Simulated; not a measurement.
bixbyite In2O3: the defect Zn on the In site (Zn_In)

These are PBE, PAW (plane waves to 420 eV) values and carry that method's errors. The supercell holds 80 host sites (1×1×1 repeats of a cell of 80 atoms), with a 2×2×2 Γ-centred k-point sampling for the final energies. Site at the start: the indium site of twofold symmetry (C2). Charged cells carry a point-charge image correction with potential alignment at far atoms. Dielectric constants: PBE linear response of the host. Host gap at this level: 0.94 eV. A cell of this size leaves errors of a few tenths of an eV. The semilocal functional narrows the gap, so deep levels can fall outside it. Spin–orbit coupling is left out. Each state is the lowest found from its start.

Formation energies E_f are given with the Fermi level at the valence-band maximum. Chemical conditions: In-rich (Δμ(In) = 0.00 eV, Δμ(Zn) = -0.25 eV, bounded by wurtzite ZnO; only phases computed here count, gases as isolated molecules at 0 K); O-rich (Δμ(In) = -3.89 eV, Δμ(Zn) = -2.85 eV, bounded by wurtzite ZnO; only phases computed here count, gases as isolated molecules at 0 K). Reference phases: In: tetragonal indium, Zn: hcp Zn.

Charges with a result: +1, 0, −1. Others weren't obtained, and one of them could lie lower, also by skipping a charge.

```csv
charge,moment (μB),point group,largest move off a lattice site (Å),image correction with alignment (eV),"E_f, In-rich (eV)","E_f, O-rich (eV)"
+1*,not spin-polarised,–,0.09,–,–,–
0,1.0,C2,0.08,0.00,2.65,1.35
−1,not spin-polarised,C2,0.06,0.28,3.05,1.75
```

* At this level the carrier isn't localised at the defect: at charge +1 holes occupy the valence band. Such a state is shallow or no state of the defect, and this cell gives it no level.

Point groups are those of the whole cell at tolerances of 0.03 and 0.1 Å ("near" where only the looser one holds); none is given for unsettled states.

Transition levels above the valence-band maximum: ε(0/−1) = 0.40 eV. On the lower envelope of the bound states, inside the gap: (0/−1) at 0.40 eV.

Flagged in the runs: a host whose relaxation on this sampling wasn't shown to rest, a strain field that reaches the edge of the cell, host ions not shown at rest.

All states together cost very roughly 110 core-minutes.
